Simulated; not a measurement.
```yaml
crystal:
  lattice:
    - [4.05193, 0.00000, 0.00000]
    - [-2.02596, 3.50907, 0.00000]
    - [0.00000, 0.00000, 50.00094]
  atoms:
    - { symbol: Ga, position: [0.00000, 0.00000, 0.00013] }
    - { symbol: As, position: [0.00000, 0.00000, 0.05012] }
    - { symbol: Ga, position: [0.66667, 0.33333, 0.06680] }
    - { symbol: As, position: [0.66667, 0.33333, 0.11648] }
    - { symbol: Ga, position: [0.33333, 0.66667, 0.13323] }
    - { symbol: As, position: [0.33333, 0.66667, 0.18322] }
    - { symbol: Ga, position: [0.66667, 0.33333, 0.20000] }
    - { symbol: As, position: [0.66667, 0.33333, 0.24995] }
    - { symbol: Ga, position: [0.33333, 0.66667, 0.26673] }
    - { symbol: As, position: [0.33333, 0.66667, 0.31668] }
    - { symbol: Ga, position: [0.66667, 0.33333, 0.33347] }
    - { symbol: As, position: [0.66667, 0.33333, 0.38345] }
    - { symbol: Ga, position: [0.33333, 0.66667, 0.40013] }
    - { symbol: As, position: [0.33333, 0.66667, 0.44981] }
    - { symbol: Ga, position: [0.00000, 0.00000, 0.46656] }
    - { symbol: As, position: [0.00000, 0.00000, 0.51655] }
    - { symbol: Ga, position: [0.33333, 0.66667, 0.53334] }
    - { symbol: As, position: [0.33333, 0.66667, 0.58328] }
    - { symbol: Ga, position: [0.00000, 0.00000, 0.60006] }
    - { symbol: As, position: [0.00000, 0.00000, 0.65001] }
    - { symbol: Ga, position: [0.33333, 0.66667, 0.66680] }
    - { symbol: As, position: [0.33333, 0.66667, 0.71678] }
    - { symbol: Ga, position: [0.00000, 0.00000, 0.73347] }
    - { symbol: As, position: [0.00000, 0.00000, 0.78314] }
    - { symbol: Ga, position: [0.66667, 0.33333, 0.79990] }
    - { symbol: As, position: [0.66667, 0.33333, 0.84989] }
    - { symbol: Ga, position: [0.00000, 0.00000, 0.86667] }
    - { symbol: As, position: [0.00000, 0.00000, 0.91661] }
    - { symbol: Ga, position: [0.66667, 0.33333, 0.93340] }
    - { symbol: As, position: [0.66667, 0.33333, 0.98334] }
```

The numbers are results of PBE (plane waves to 420 eV, PAW), not measurements. Scalar-relativistic, without spin–orbit coupling; PBE gaps are too small against experiment. Its k-point mesh 12×12×1, Fermi–Dirac width 0.01 eV.

**Question.** Which polytype is this, and how does it compare with the cubic form?

**Answer.** GaAs 15R (hchhh), stacking ACBCBCBABABACAC, hexagonality 80 %, space group R3m (a stacking that need not occur in nature); +9.5 meV/atom against 3C, layer spacing over a = 0.8227 (ideal 0.8165).
